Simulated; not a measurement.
# (SrTiO3)9/(SrZrO3)1 cubic perovskite (001) superlattice on SrZrO3 (SrZrO3 held in this type, which need not be the stable form; untilted and non-polar, as the cell's symmetry holds it, where a distortion can lie lower; ending in P4/mmm with a mean c/a of 0.92, so no longer cubic)

A (001) superlattice of 9 unit cells of SrTiO3 and 1 of SrZrO3 (both in the cubic perovskite type), in-plane lattice that of SrZrO3; the cell holds Sr10O30Ti9Zr1 (SrZrO3 held in this type, which need not be the stable form; untilted and non-polar, as the cell's symmetry holds it, where a distortion can lie lower; ending in P4/mmm with a mean c/a of 0.92, so no longer cubic).

Values marked by level come from PBE (plane waves to 420 eV, PAW); HSE06 (plane waves to 420 eV, PAW). Geometries and values that name no level are of the first. Scalar-relativistic, without spin–orbit coupling; the runs are not spin-polarised; PBE gaps are too small against experiment. Its k-point mesh 6×6×1, Fermi–Dirac width 0.01 eV. HSE06 ran on meshes of its own (4×4×1); its edges and gaps are taken over the mesh and over extra points off it, mostly where PBE has its edges.

* **period**: 38.53 Å
* **in-plane lattice vector**: 4.172 Å
* **strain of bulk SrTiO3 held on this lattice, in plane and along the normal**: +5.98 %, then -3.04 %
* **PBE gap of the superlattice over the mesh and listed points off it**: 1.61 eV
* **HSE06 gap of the superlattice over the mesh and listed points off it**: 3.04 eV

```yaml
crystal:
  lattice:
    - [4.17207, 0.00000, 0.00000]
    - [0.00000, 4.17207, 0.00000]
    - [0.00000, 0.00000, 38.52708]
  atoms:
    - { symbol: Sr, position: [0.00000, 0.00000, 0.00067] }
    - { symbol: O, position: [0.50000, 0.50000, 0.99972] }
    - { symbol: Ti, position: [0.50000, 0.50000, 0.04877] }
    - { symbol: O, position: [0.50000, 0.00000, 0.04887] }
    - { symbol: O, position: [0.00000, 0.50000, 0.04887] }
    - { symbol: Sr, position: [0.00000, 0.00000, 0.09910] }
    - { symbol: O, position: [0.50000, 0.50000, 0.09865] }
    - { symbol: Ti, position: [0.50000, 0.50000, 0.14808] }
    - { symbol: O, position: [0.50000, 0.00000, 0.14814] }
    - { symbol: O, position: [0.00000, 0.50000, 0.14814] }
    - { symbol: Sr, position: [0.00000, 0.00000, 0.19786] }
    - { symbol: O, position: [0.50000, 0.50000, 0.19772] }
    - { symbol: Ti, position: [0.50000, 0.50000, 0.24722] }
    - { symbol: O, position: [0.50000, 0.00000, 0.24724] }
    - { symbol: O, position: [0.00000, 0.50000, 0.24724] }
    - { symbol: Sr, position: [0.00000, 0.00000, 0.29683] }
    - { symbol: O, position: [0.50000, 0.50000, 0.29679] }
    - { symbol: Ti, position: [0.50000, 0.50000, 0.34631] }
    - { symbol: O, position: [0.50000, 0.00000, 0.34632] }
    - { symbol: O, position: [0.00000, 0.50000, 0.34632] }
    - { symbol: Sr, position: [0.00000, 0.00000, 0.39587] }
    - { symbol: O, position: [0.50000, 0.50000, 0.39586] }
    - { symbol: Ti, position: [0.50000, 0.50000, 0.44539] }
    - { symbol: O, position: [0.50000, 0.00000, 0.44539] }
    - { symbol: O, position: [0.00000, 0.50000, 0.44539] }
    - { symbol: Sr, position: [0.00000, 0.00000, 0.49492] }
    - { symbol: O, position: [0.50000, 0.50000, 0.49493] }
    - { symbol: Ti, position: [0.50000, 0.50000, 0.54447] }
    - { symbol: O, position: [0.50000, 0.00000, 0.54446] }
    - { symbol: O, position: [0.00000, 0.50000, 0.54446] }
    - { symbol: Sr, position: [0.00000, 0.00000, 0.59395] }
    - { symbol: O, position: [0.50000, 0.50000, 0.59400] }
    - { symbol: Ti, position: [0.50000, 0.50000, 0.64356] }
    - { symbol: O, position: [0.50000, 0.00000, 0.64354] }
    - { symbol: O, position: [0.00000, 0.50000, 0.64354] }
    - { symbol: Sr, position: [0.00000, 0.00000, 0.69292] }
    - { symbol: O, position: [0.50000, 0.50000, 0.69307] }
    - { symbol: Ti, position: [0.50000, 0.50000, 0.74270] }
    - { symbol: O, position: [0.50000, 0.00000, 0.74264] }
    - { symbol: O, position: [0.00000, 0.50000, 0.74264] }
    - { symbol: Sr, position: [0.00000, 0.00000, 0.79168] }
    - { symbol: O, position: [0.50000, 0.50000, 0.79213] }
    - { symbol: Ti, position: [0.50000, 0.50000, 0.84202] }
    - { symbol: O, position: [0.50000, 0.00000, 0.84192] }
    - { symbol: O, position: [0.00000, 0.50000, 0.84192] }
    - { symbol: Sr, position: [0.00000, 0.00000, 0.89012] }
    - { symbol: O, position: [0.50000, 0.50000, 0.89106] }
    - { symbol: Zr, position: [0.50000, 0.50000, 0.94539] }
    - { symbol: O, position: [0.50000, 0.00000, 0.94539] }
    - { symbol: O, position: [0.00000, 0.50000, 0.94539] }
```
